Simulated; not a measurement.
Step 3 of the relaxation of H interstitial started on N in BN (P6_3mc), charge 0: positions (Å) and forces (eV/Å). Method: PBE, PAW (plane waves to 420 eV). 2×2×2 Γ-centred k-points, spin-polarised from a moment of 1 μB. The relaxation began from the geometry relaxed at the charge before, with small random moves. Other starts of this defect can end lower.

```
129
Lattice="10.2183 0.0000 0.0000 -5.1092 8.8493 0.0000 0.0000 0.0000 8.4490" Properties=species:S:1:pos:R:3:forces:R:3 pbc="T T T"
B      0.0685     1.5007     2.1726   -0.0252    0.3557   -0.2968
B      1.2965     0.7377     4.2499   -0.1312   -0.1014   -0.0970
N      0.2139     1.5869     0.6330    1.4096    0.8218    0.5282
N      1.3056     0.7355     2.6763    0.1795    0.1442    0.0867
B      0.0099     1.4781     6.3599   -0.2687   -0.1176    0.0868
B      1.3584     0.7613     8.4662   -0.0909    0.0828    0.2049
N      0.0098     1.4793     4.7734   -0.0913   -0.1130   -0.0724
N      1.2819     0.7468     6.8861    0.0502   -0.2429   -0.0382
B     -1.2682     3.6825     2.1246    0.0620    0.2233   -0.0953
B      0.0082     2.9585     4.2446    0.0392    0.0381    0.0540
N     -1.2645     3.6825     0.5370   -0.0628   -0.0762    0.0699
N      0.0162     2.9722     2.6781    0.0493   -0.1621   -0.0721
B     -1.2778     3.6850     6.3448    0.0894   -0.0268    0.0546
B      0.0355     2.9923     8.4618    0.0317   -0.4007    0.2566
N     -1.2725     3.6892     4.7660   -0.0190   -0.0169   -0.0377
N      0.0057     2.9449     6.8860   -0.0829    0.1121   -0.0887
B     -2.5482     5.9028     2.1200    0.0257   -0.0218   -0.0574
B     -1.2725     5.1632     4.2297    0.0397    0.0232    0.0606
N     -2.5480     5.9016     0.5350   -0.0472   -0.0468    0.0626
N     -1.2696     5.1673     2.6497   -0.0449   -0.1658   -0.0365
B     -2.5508     5.8968     6.3426    0.0036    0.0605    0.0196
B     -1.2734     5.1573     8.4591    0.0223    0.0747   -0.0672
N     -2.5490     5.9005     4.7601    0.0079   -0.0403   -0.0456
N     -1.2748     5.1572     6.8752   -0.0196    0.0178   -0.0487
B     -3.8234     8.1262     2.1123    0.0186   -0.2559    0.2613
B     -2.5488     7.3727     4.2262   -0.0176    0.0428    0.1304
N     -3.8261     8.1319     0.5407    0.0816   -0.0651   -0.1819
N     -2.5470     7.3757     2.6487   -0.0588    0.0815   -0.1077
B     -3.8365     8.1062     6.3449    0.2384    0.1830    0.0832
B     -2.5445     7.3730     8.4559   -0.1602    0.1152   -0.0049
N     -3.8283     8.1065     4.7668    0.0903    0.1615   -0.0767
N     -2.5518     7.3735     6.8757   -0.0808   -0.0230   -0.0826
B      2.5834     1.4912     2.1284   -0.0593   -0.3721   -0.1061
B      3.8411     0.7357     4.2292   -0.0230    0.0515   -0.0108
N      2.6124     1.4872     0.5366    0.0326   -0.2420    0.0390
N      3.8477     0.7392     2.6485    0.0190    0.0066    0.0332
B      2.5590     1.4747     6.3468    0.0784    0.0846   -0.0546
B      3.8578     0.7364     8.4511   -0.1613    0.1239    0.0300
N      2.5638     1.4754     4.7676    0.0752    0.0278    0.0059
N      3.8338     0.7368     6.8674    0.0346   -0.0543    0.0088
B      1.2892     3.7036     2.1226    0.0791   -0.1470    0.0581
B      2.5630     2.9508     4.2326    0.0119   -0.0023    0.0178
N      1.2979     3.7134     0.5410    0.1587    0.0116   -0.1584
N      2.5689     2.9503     2.6492    0.0211    0.3028    0.0035
B      1.2831     3.6846     6.3460    0.0491    0.0326    0.0174
B      2.5825     2.9504     8.4503   -0.1230    0.3268    0.1670
N      1.2871     3.6890     4.7683   -0.0130   -0.0050   -0.0277
N      2.5647     2.9518     6.8756   -0.0156   -0.0237   -0.0913
B      0.0047     5.8982     2.1170    0.0367    0.0552    0.0028
B      1.2845     5.1622     4.2308   -0.0048    0.0045   -0.0311
N      0.0011     5.8969     0.5349   -0.0140   -0.0362   -0.0023
N      1.2879     5.1653     2.6480   -0.0323    0.1286    0.0839
B      0.0031     5.8954     6.3403   -0.0378    0.0153    0.0411
B      1.2833     5.1641     8.4538    0.1037    0.0355    0.0345
N      0.0058     5.8991     4.7602   -0.0158   -0.0204   -0.0348
N      1.2790     5.1580     6.8692   -0.0049   -0.0211    0.0140
B     -1.2683     8.1131     2.1165   -0.0785   -0.0100    0.0123
B      0.0031     7.3722     4.2284    0.0266    0.0274   -0.0355
N     -1.2743     8.1114     0.5327    0.0540   -0.0294    0.0636
N      0.0044     7.3733     2.6466   -0.0042   -0.0055    0.0323
B     -1.2768     8.1082     6.3388    0.0090    0.0659    0.0384
B     -0.0064     7.3672     8.4525    0.0682    0.0168    0.0246
N     -1.2735     8.1114     4.7581    0.0235   -0.0319   -0.0046
N     -0.0026     7.3705     6.8683    0.0319   -0.0319   -0.0255
B      5.1216     1.4766     2.1112    0.0231   -0.0547   -0.0275
B      6.3876     0.7360     4.2160    0.0571    0.0166   -0.0499
N      5.1093     1.4716     0.5287   -0.0927    0.1166    0.0521
N      6.4000     0.7354     2.6383   -0.0377    0.0166    0.0072
B      5.1043     1.4757     6.3297    0.0182   -0.0367   -0.0082
B      6.3647     0.7299     8.4409    0.1791    0.0766    0.0255
N      5.1142     1.4765     4.7490   -0.0367    0.0040    0.0388
N      6.3699     0.7367     6.8534    0.0230    0.0262   -0.0373
B      3.8507     3.6943     2.1108   -0.1176   -0.0655    0.0645
B      5.1169     2.9515     4.2228   -0.0217   -0.0145   -0.0090
N      3.8492     3.6960     0.5308    0.0048   -0.0663   -0.0332
N      5.1231     2.9511     2.6390   -0.0019    0.0413    0.0515
B      3.8391     3.6893     6.3384    0.0232   -0.0185    0.0125
B      5.1216     2.9517     8.4482   -0.0730   -0.0655    0.0006
N      3.8392     3.6882     4.7561    0.0206   -0.0021   -0.0216
N      5.1151     2.9491     6.8654   -0.0293    0.0465   -0.0019
B      2.5624     5.8984     2.1132   -0.0210    0.0594   -0.0657
B      3.8397     5.1630     4.2226   -0.0158   -0.0175    0.0120
N      2.5519     5.8885     0.5314   -0.0912   -0.1013   -0.0152
N      3.8419     5.1657     2.6399    0.0276    0.0107    0.0352
B      2.5535     5.8919     6.3303    0.0313    0.0006    0.0043
B      3.8338     5.1655     8.4477    0.0988    0.0535    0.0620
N      2.5606     5.8969     4.7502    0.0041    0.0210    0.0044
N      3.8368     5.1629     6.8669   -0.0201   -0.0106   -0.0258
B      1.2741     8.1112     2.1118    0.1414   -0.0873    0.0189
B      2.5576     7.3730     4.2157    0.0386   -0.0173    0.0573
N      1.2649     8.0982     0.5341   -0.2553    0.0163    0.0422
N      2.5644     7.3787     2.6415   -0.2609   -0.0617   -0.0301
B      1.2752     8.1078     6.3309   -0.0429   -0.0403   -0.0219
B      2.5282     7.3516     8.4398    0.3637    0.0555    0.0190
N      1.2820     8.1116     4.7491   -0.0466   -0.0180    0.0375
N      2.5476     7.3556     6.8519    0.0216    0.0504    0.0170
B      7.6860     1.4694     2.1017   -0.2541    0.2635    0.0756
B      8.9457     0.7396     4.2262    0.1677    0.0933   -0.2012
N      7.6192     1.4833     0.5307   -0.2510   -0.0773   -0.1591
N      8.9659     0.7561     2.6212    0.0456   -0.3676    0.1732
B      7.6427     1.4753     6.3012    0.0888   -0.0936    0.0651
B      8.5065     0.5010     8.2489    0.1348   -0.1180    0.4057
N      7.6636     1.4784     4.7362   -0.0593    0.0376    0.0159
N      8.8994     0.7064     6.8260   -0.0455    0.3005   -0.3427
B      6.4009     3.6887     2.1108   -0.0889    0.0525   -0.0173
B      7.6699     2.9553     4.2205   -0.0246   -0.0412    0.0045
N      6.3958     3.6891     0.5276    0.0372    0.0538    0.0438
N      7.6745     2.9570     2.6401    0.0025   -0.2323   -0.0074
B      6.3906     3.6869     6.3367   -0.0102    0.0204    0.0352
B      7.6673     2.9441     8.4440    0.0843   -0.0106    0.0627
N      6.3922     3.6888     4.7557    0.0291   -0.0093   -0.0665
N      7.6653     2.9430     6.8661    0.0133    0.0286   -0.1129
B      5.1167     5.9123     2.1074    0.0651   -0.2605    0.1243
B      6.3929     5.1631     4.2231   -0.0164    0.0013    0.0833
N      5.1178     5.9079     0.5331   -0.0698    0.0473   -0.1984
N      6.3953     5.1633     2.6437   -0.0538    0.0731   -0.0431
B      5.1141     5.8955     6.3372   -0.0258    0.1418    0.0173
B      6.3918     5.1661     8.4538    0.0078   -0.0210   -0.0351
N      5.1153     5.8980     4.7560    0.0020    0.0873   -0.0816
N      6.3896     5.1637     6.8705    0.0231   -0.0592   -0.0280
B      3.8280     8.1117     2.1065    0.2681    0.2020   -0.0361
B      5.1188     7.3777     4.2199   -0.0834   -0.1532    0.0116
N      3.8017     8.0739     0.5264   -0.0963   -0.5773   -0.0549
N      5.1157     7.3744     2.6383    0.0181    0.2837   -0.0352
B      3.8276     8.0996     6.3033   -0.1412   -0.1759    0.0625
B      5.1105     7.3844     8.4433   -0.1447    0.0515    0.0831
N      3.8388     8.1089     4.7396   -0.0563   -0.0522   -0.1068
N      5.1092     7.3818     6.8644   -0.0489   -0.1979    0.0188
H     -0.5476     0.9636     0.3809   -0.9925   -0.1726   -0.5689
```

The cell's energy here lies 0.21 eV above the relaxed end, reached after 10 steps.
